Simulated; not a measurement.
A structure of fcc Cu (0 0 1) on alpha cristobalite (0 0 1) (film strained to the substrate, faces as cut) off equilibrium:

```yaml
crystal:
  lattice:
    - [5.08305, 0.00000, -0.04325]
    - [0.00000, 5.08305, 0.01524]
    - [1.89068, -1.61469, 26.15486]
  atoms:
    - { symbol: Si, position: [0.10956, 0.27318, 0.18884] }
    - { symbol: Si, position: [0.76519, 0.80884, 0.05080] }
    - { symbol: Si, position: [0.63123, 0.33465, 0.11984] }
    - { symbol: Si, position: [0.16711, 0.79405, 0.25780] }
    - { symbol: O, position: [0.16779, 0.49140, 0.23435] }
    - { symbol: O, position: [0.33188, 0.28102, 0.14188] }
    - { symbol: O, position: [0.64180, 0.62066, 0.09505] }
    - { symbol: O, position: [0.82424, 0.32898, 0.16699] }
    - { symbol: O, position: [0.07559, 0.75109, 0.03784] }
    - { symbol: O, position: [0.10764, 0.98463, 0.21232] }
    - { symbol: O, position: [0.45362, 0.86053, 0.27935] }
    - { symbol: O, position: [0.71789, 0.11089, 0.07521] }
    - { symbol: Si, position: [0.02550, 0.36201, 0.46430] }
    - { symbol: Si, position: [0.64528, 0.89835, 0.32648] }
    - { symbol: Si, position: [0.54732, 0.41948, 0.39541] }
    - { symbol: Si, position: [0.13070, 0.88833, 0.53241] }
    - { symbol: O, position: [0.09102, 0.58952, 0.50767] }
    - { symbol: O, position: [0.24722, 0.36180, 0.41678] }
    - { symbol: O, position: [0.55772, 0.70885, 0.37225] }
    - { symbol: O, position: [0.73884, 0.41259, 0.44260] }
    - { symbol: O, position: [0.94572, 0.83060, 0.30508] }
    - { symbol: O, position: [0.02245, 0.07999, 0.49039] }
    - { symbol: O, position: [0.43470, 0.94793, 0.54443] }
    - { symbol: O, position: [0.63463, 0.20146, 0.34984] }
    - { symbol: Cu, position: [0.70395, 0.14633, 0.68553] }
    - { symbol: Cu, position: [0.20451, 0.14615, 0.68577] }
    - { symbol: Cu, position: [0.70113, 0.65159, 0.68459] }
    - { symbol: Cu, position: [0.20700, 0.64974, 0.68535] }
    - { symbol: Cu, position: [0.47838, 0.35556, 0.61691] }
    - { symbol: Cu, position: [0.97782, 0.38962, 0.61868] }
    - { symbol: Cu, position: [0.47383, 0.85177, 0.61624] }
    - { symbol: Cu, position: [0.96764, 0.89239, 0.61473] }
    - { symbol: Cu, position: [0.66260, 0.19248, 0.82549] }
    - { symbol: Cu, position: [0.16177, 0.19235, 0.82573] }
    - { symbol: Cu, position: [0.66302, 0.69110, 0.82459] }
    - { symbol: Cu, position: [0.16195, 0.69095, 0.82488] }
    - { symbol: Cu, position: [0.43330, 0.41961, 0.75521] }
    - { symbol: Cu, position: [0.93312, 0.41989, 0.75485] }
    - { symbol: Cu, position: [0.43273, 0.92099, 0.75580] }
    - { symbol: Cu, position: [0.93291, 0.92016, 0.75554] }
    - { symbol: Cu, position: [0.61245, 0.23456, 0.96217] }
    - { symbol: Cu, position: [0.11282, 0.23123, 0.96166] }
    - { symbol: Cu, position: [0.63465, 0.73718, 0.96895] }
    - { symbol: Cu, position: [0.14105, 0.73190, 0.96307] }
    - { symbol: Cu, position: [0.39210, 0.46672, 0.89513] }
    - { symbol: Cu, position: [0.89035, 0.46683, 0.89532] }
    - { symbol: Cu, position: [0.39267, 0.95850, 0.89516] }
    - { symbol: Cu, position: [0.89098, 0.95969, 0.89505] }
```

Calculation: PBE (plane waves to 420 eV, PAW). No spin–orbit coupling; the runs are not spin-polarised. Its k-point mesh 5×5×1, Fermi–Dirac width 0.05 eV.

Question: What forces act on the atoms (eV/Å, in the order given), and what is the pressure?

Answer: 
| atom | Fx | Fy | Fz |
|---|---|---|---|
| Si1 | 0.054 | 0.066 | -0.006 |
| Si2 | 0.405 | 0.050 | 0.919 |
| Si3 | -0.054 | -0.064 | 0.217 |
| Si4 | -0.058 | 0.038 | -0.053 |
| O5 | 0.009 | 0.007 | 0.082 |
| O6 | 0.092 | 0.029 | -0.074 |
| O7 | -0.138 | 0.031 | -0.169 |
| O8 | -0.116 | 0.037 | -0.081 |
| O9 | 0.123 | -0.057 | -0.679 |
| O10 | -0.014 | 0.012 | -0.025 |
| O11 | 0.033 | 0.028 | 0.014 |
| O12 | -0.110 | 0.054 | -0.383 |
| Si13 | -0.024 | 0.108 | -0.260 |
| Si14 | -0.015 | -0.040 | -0.011 |
| Si15 | 0.039 | -0.054 | -0.002 |
| Si16 | 0.366 | 0.127 | -0.838 |
| O17 | -0.077 | -0.182 | 0.226 |
| O18 | -0.084 | -0.043 | 0.062 |
| O19 | -0.008 | -0.034 | 0.050 |
| O20 | 0.093 | -0.032 | 0.052 |
| O21 | -0.023 | -0.009 | 0.035 |
| O22 | -0.124 | 0.015 | 0.121 |
| O23 | 0.077 | 0.112 | 0.695 |
| O24 | -0.002 | 0.010 | -0.067 |
| Cu25 | -0.004 | 0.051 | 0.091 |
| Cu26 | -0.016 | 0.041 | 0.030 |
| Cu27 | 0.075 | -0.122 | 0.086 |
| Cu28 | -0.074 | -0.105 | 0.061 |
| Cu29 | -0.022 | -0.031 | -0.213 |
| Cu30 | -0.020 | -0.010 | -0.225 |
| Cu31 | 0.001 | 0.195 | -0.830 |
| Cu32 | -0.176 | -0.076 | 0.695 |
| Cu33 | -0.006 | -0.019 | -0.022 |
| Cu34 | 0.007 | -0.013 | -0.148 |
| Cu35 | -0.023 | 0.009 | 0.064 |
| Cu36 | 0.019 | 0.003 | 0.046 |
| Cu37 | 0.015 | 0.006 | 0.138 |
| Cu38 | -0.004 | 0.017 | 0.026 |
| Cu39 | -0.008 | -0.005 | -0.069 |
| Cu40 | 0.010 | -0.022 | -0.054 |
| Cu41 | 0.010 | -0.113 | 0.200 |
| Cu42 | 0.077 | 0.030 | 0.141 |
| Cu43 | -0.296 | 0.004 | -0.586 |
| Cu44 | -0.091 | -0.040 | 0.950 |
| Cu45 | 0.067 | -0.117 | -0.013 |
| Cu46 | -0.020 | -0.067 | -0.070 |
| Cu47 | 0.034 | 0.112 | -0.098 |
| Cu48 | -0.003 | 0.059 | -0.027 |

Pressure: 0.30 GPa.
